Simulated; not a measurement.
Consider this model of amorphous indium oxide (In₄₂O₆₃).

```yaml
crystal:
  lattice:
    - [11.32125, 0.00000, 0.00000]
    - [0.00000, 11.32125, 0.00000]
    - [0.00000, 0.00000, 11.32125]
  atoms:
    - { symbol: In, position: [0.61508, 0.03095, 0.68097] }
    - { symbol: In, position: [0.96055, 0.54055, 0.61114] }
    - { symbol: In, position: [0.74116, 0.39524, 0.95955] }
    - { symbol: In, position: [0.11806, 0.70304, 0.14256] }
    - { symbol: In, position: [0.77780, 0.27038, 0.68156] }
    - { symbol: In, position: [0.52933, 0.43616, 0.22097] }
    - { symbol: In, position: [0.78703, 0.61067, 0.16001] }
    - { symbol: In, position: [0.79745, 0.04302, 0.43394] }
    - { symbol: In, position: [0.56694, 0.12097, 0.97423] }
    - { symbol: In, position: [0.33176, 0.08284, 0.74711] }
    - { symbol: In, position: [0.08146, 0.89377, 0.84765] }
    - { symbol: In, position: [0.28475, 0.30231, 0.55511] }
    - { symbol: In, position: [0.45963, 0.35166, 0.78818] }
    - { symbol: In, position: [0.10905, 0.51843, 0.35849] }
    - { symbol: In, position: [0.38821, 0.88852, 0.99866] }
    - { symbol: In, position: [0.99931, 0.61867, 0.89255] }
    - { symbol: In, position: [0.16865, 0.79091, 0.58727] }
    - { symbol: In, position: [0.81676, 0.36029, 0.38381] }
    - { symbol: In, position: [0.39132, 0.71048, 0.24854] }
    - { symbol: In, position: [0.00244, 0.38473, 0.08439] }
    - { symbol: In, position: [0.39075, 0.55803, 0.52272] }
    - { symbol: In, position: [0.92871, 0.75500, 0.37222] }
    - { symbol: In, position: [0.71133, 0.84009, 0.90229] }
    - { symbol: In, position: [0.07079, 0.22477, 0.31461] }
    - { symbol: In, position: [0.19383, 0.11129, 0.02106] }
    - { symbol: In, position: [0.42977, 0.94184, 0.45918] }
    - { symbol: In, position: [0.20323, 0.94768, 0.28043] }
    - { symbol: In, position: [0.64136, 0.87648, 0.20992] }
    - { symbol: In, position: [0.75962, 0.15338, 0.17409] }
    - { symbol: In, position: [0.49095, 0.76724, 0.72255] }
    - { symbol: In, position: [0.06685, 0.31382, 0.81384] }
    - { symbol: In, position: [0.57335, 0.22780, 0.47432] }
    - { symbol: In, position: [0.64759, 0.63832, 0.42605] }
    - { symbol: In, position: [0.50112, 0.61794, 0.98465] }
    - { symbol: In, position: [0.27807, 0.42737, 0.06728] }
    - { symbol: In, position: [0.26579, 0.58964, 0.78936] }
    - { symbol: In, position: [0.92196, 0.91789, 0.10348] }
    - { symbol: In, position: [0.84134, 0.81443, 0.65249] }
    - { symbol: In, position: [0.87343, 0.10213, 0.87558] }
    - { symbol: In, position: [0.70589, 0.56125, 0.70979] }
    - { symbol: In, position: [0.05978, 0.11222, 0.58549] }
    - { symbol: In, position: [0.43281, 0.16239, 0.21753] }
    - { symbol: O, position: [0.51808, 0.81403, 0.35254] }
    - { symbol: O, position: [0.39937, 0.55953, 0.13494] }
    - { symbol: O, position: [0.51215, 0.77993, 0.10236] }
    - { symbol: O, position: [0.79270, 0.03475, 0.02590] }
    - { symbol: O, position: [0.63502, 0.40924, 0.80431] }
    - { symbol: O, position: [0.12750, 0.72505, 0.77467] }
    - { symbol: O, position: [0.12931, 0.54671, 0.02322] }
    - { symbol: O, position: [0.25556, 0.86580, 0.44314] }
    - { symbol: O, position: [0.74903, 0.73617, 0.30329] }
    - { symbol: O, position: [0.44524, 0.21998, 0.61958] }
    - { symbol: O, position: [0.43366, 0.94866, 0.65872] }
    - { symbol: O, position: [0.70822, 0.48982, 0.30120] }
    - { symbol: O, position: [0.35347, 0.44736, 0.67198] }
    - { symbol: O, position: [0.95148, 0.15027, 0.43960] }
    - { symbol: O, position: [0.90829, 0.29214, 0.93931] }
    - { symbol: O, position: [0.87400, 0.91159, 0.81512] }
    - { symbol: O, position: [0.89441, 0.88845, 0.49609] }
    - { symbol: O, position: [0.18289, 0.18459, 0.46023] }
    - { symbol: O, position: [0.96614, 0.61310, 0.24692] }
    - { symbol: O, position: [0.66104, 0.26288, 0.05821] }
    - { symbol: O, position: [0.87740, 0.66262, 0.75858] }
    - { symbol: O, position: [0.47135, 0.30089, 0.34466] }
    - { symbol: O, position: [0.02171, 0.77954, 0.99764] }
    - { symbol: O, position: [0.43071, 0.18934, 0.86411] }
    - { symbol: O, position: [0.25307, 0.97615, 0.88108] }
    - { symbol: O, position: [0.62441, 0.67474, 0.84801] }
    - { symbol: O, position: [0.90554, 0.28600, 0.21662] }
    - { symbol: O, position: [0.55279, 0.94640, 0.90058] }
    - { symbol: O, position: [0.12435, 0.09376, 0.19543] }
    - { symbol: O, position: [0.15655, 0.29291, 0.98092] }
    - { symbol: O, position: [0.35365, 0.04717, 0.33068] }
    - { symbol: O, position: [0.87970, 0.51968, 0.01594] }
    - { symbol: O, position: [0.80250, 0.97884, 0.25707] }
    - { symbol: O, position: [0.13605, 0.38236, 0.22113] }
    - { symbol: O, position: [0.37406, 0.48241, 0.90476] }
    - { symbol: O, position: [0.03370, 0.85507, 0.24519] }
    - { symbol: O, position: [0.19816, 0.21142, 0.70619] }
    - { symbol: O, position: [0.02988, 0.03199, 0.96773] }
    - { symbol: O, position: [0.10819, 0.95155, 0.66449] }
    - { symbol: O, position: [0.36740, 0.06655, 0.06643] }
    - { symbol: O, position: [0.77472, 0.09668, 0.60899] }
    - { symbol: O, position: [0.63894, 0.51956, 0.07199] }
    - { symbol: O, position: [0.21702, 0.65046, 0.28988] }
    - { symbol: O, position: [0.24842, 0.45649, 0.46283] }
    - { symbol: O, position: [0.77162, 0.79067, 0.07295] }
    - { symbol: O, position: [0.26878, 0.83084, 0.14093] }
    - { symbol: O, position: [0.68979, 0.15249, 0.81493] }
    - { symbol: O, position: [0.48272, 0.57277, 0.36282] }
    - { symbol: O, position: [0.97527, 0.42500, 0.45839] }
    - { symbol: O, position: [0.95709, 0.19107, 0.72637] }
    - { symbol: O, position: [0.85336, 0.43362, 0.71974] }
    - { symbol: O, position: [0.38346, 0.73192, 0.87726] }
    - { symbol: O, position: [0.69408, 0.35656, 0.53849] }
    - { symbol: O, position: [0.58540, 0.05765, 0.16304] }
    - { symbol: O, position: [0.79500, 0.64102, 0.54584] }
    - { symbol: O, position: [0.05075, 0.66910, 0.50365] }
    - { symbol: O, position: [0.66310, 0.85228, 0.69711] }
    - { symbol: O, position: [0.58854, 0.03778, 0.48473] }
    - { symbol: O, position: [0.71925, 0.20313, 0.35011] }
    - { symbol: O, position: [0.41734, 0.31733, 0.11528] }
    - { symbol: O, position: [0.09229, 0.49086, 0.76319] }
    - { symbol: O, position: [0.32626, 0.69573, 0.63282] }
    - { symbol: O, position: [0.55710, 0.62386, 0.60134] }
```

Methods: PBE, scalar-relativistic without spin-orbit coupling; r2SCAN, scalar-relativistic without spin-orbit coupling; HSE06, scalar-relativistic without spin-orbit coupling. Neutral PBE cell, relaxed at the zone centre alone; sampling for pressure and energy: a 2×2×2 Γ-centred mesh; Fermi-Dirac width 0.02 eV; no spin polarisation. Exact exchange is cut at the faces of this 11 Å cell, which leaves hybrid gaps a finite-size error.

Preparation: random packing, a CHGNet melt and quench, and a DFT relaxation. O atoms were pushed apart during the dynamics, to hinder bonds among them. The hot cell was widened where its pressure passed 15 GPa and was brought back towards the set density. It is the lowest in DFT energy of 4 quenches. It is a model cell: composition and starting density were chosen by hand, and all elements were melted together. No dispersion term was used. The simulated quench is rapid and tends to freeze in more defects than a deposited or slowly cooled glass has. A cell of this size samples the disorder only roughly. The volume was held where the preparation left it.

### Question
Give the pressure, the energy against reference phases and the spacing of the highest filled and lowest empty levels.

### Answer

```yaml
Pressure on a 2×2×2 Γ-centred mesh: 0.58 GPa
Largest force and stress component on that mesh (the relaxation ran on the zone centre alone): 0.06 eV/Å and 1.2 GPa
Energy relative to bixbyite In2O3 (lowest mix at this level among the phases computed, not always the ambient ones): 0.145 eV/atom
Level gap on a 2×2×2 Γ-centred mesh (PBE): 0.27 eV
Level gap at the zone centre (PBE): 0.32 eV
Level gap at the zone centre (r2SCAN): 0.76 eV
Level gap at the zone centre (HSE06): 1.69 eV
Distance between the nearest levels spread over more than a fifth of the atoms or a third of the atoms of their main element (six at least) (PBE, zone centre): 0.55 eV
```

### Question
At PBE and the zone centre, how localised are the states just below and above the Fermi level (participation number: the atoms over which a state spreads)?

### Answer
The highest filled state is spread over 5.6 atoms' worth, largest on O73, with weights by element (charge in smoothed Voronoi cells) O 0.94, In 0.06. The lowest empty state is spread over 100.2 atoms' worth, largest on O66, with weights by element (charge in smoothed Voronoi cells) O 0.56, In 0.44.

At PBE the levels at the filled edge of the gap are localised (band-tail or defect states). The spacing shifts with the k-point sampling (0.32 eV at the zone centre, 0.27 eV on the 2×2×2 mesh), so it is a value of this cell and mesh.

Neighbours within In-In 3.12 Å, In-O 2.58 Å, O-O 1.58 Å count as bonded. Two cations that share two anions don't count as bonded, nor two that share one unless they lie closer than In-In 3.04 Å.
